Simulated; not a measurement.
## TaC under a change: biaxial strain −1.86 %, plane normal [111], relaxed out of plane

Base system: TaC in the rock salt structure (space group Fm-3m, No. 225; a = 4.476 Å; relaxed with 0.1 eV smearing). Axes: x, y, z lie along the cube axes.

It is then changed as follows: compressive biaxial strain of 1.86 % in the plane normal to [111], as in epitaxy on a mismatched substrate; the out-of-plane cell vector and the atoms relax.

Method: PBE (PAW; 420 eV plane waves; no spin-orbit coupling). Settings: 22×22×22 k-points, 0.1 eV Fermi–Dirac smearing.

* **Volume per atom**: 10.95 Å³ (base 11.21 Å³)
* **Space group**: R-3m (No. 166) (base Fm-3m (No. 225))
* **Shortest interatomic distance**: 2.221 Å (base 2.238 Å)
* **Energy relative to the base (free energy F)**: +16 meV/atom
* **Pressure (mean of the normal stresses, compression positive)**: 8.2 GPa (base 0.0 GPa)
* **Band gap**: zero (base zero)
* **Out-of-plane strain**: +1.39 %
* **Ratio −ε⊥/ε∥**: 0.75
* **Mean in-plane stress (compression positive)**: +12.2 GPa

Final structure (turned so that z lies along the plane normal):

```yaml
crystal:
  lattice:
    - [3.10604, 0.00000, 0.00000]
    - [1.55302, 2.68991, 0.00000]
    - [1.55302, -0.89664, 2.62001]
  atoms:
    - { symbol: C, position: [0.00000, 0.00000, 0.00000] }
    - { symbol: Ta, position: [0.00000, 0.50000, 0.50000] }
```

Stability against distortions was not tested. The final runs are not spin-polarised. An odd electron count without spin: TaC.
